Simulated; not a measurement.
**How far PBE and PBEsol part for TiN**

Consider TiN in the rock salt structure (space group Fm-3m, No. 225; a = 4.247 Å).

(Cell as relaxed with PBE.)

Levels (PAW, earlier PAW set): PBE (420 eV, scalar-relativistic without spin-orbit coupling); PBEsol (420 eV, without spin-orbit coupling).

Each level relaxes its own structure.

```json
[
 {"quantity": "volume per atom", "PBE": "9.57 Å³", "PBEsol": "9.29 Å³"},
 {"quantity": "lattice parameter a", "PBE": "424.7 pm", "PBEsol": "420.4 pm"},
 {"quantity": "band gap", "PBE": "zero", "PBEsol": "zero"}
]
```

PBE's volume per atom lies 0.287 Å³ above PBEsol's (3.1 %); PBE's lattice parameter a lies 4.3 pm above PBEsol's (1.0 %); the two agree on the band gap. Neither level is exact; PBEsol is the comparison here, not a measurement.

Stability against distortions was not tested. All final runs are without spin polarisation. An odd electron count without spin: TiN.
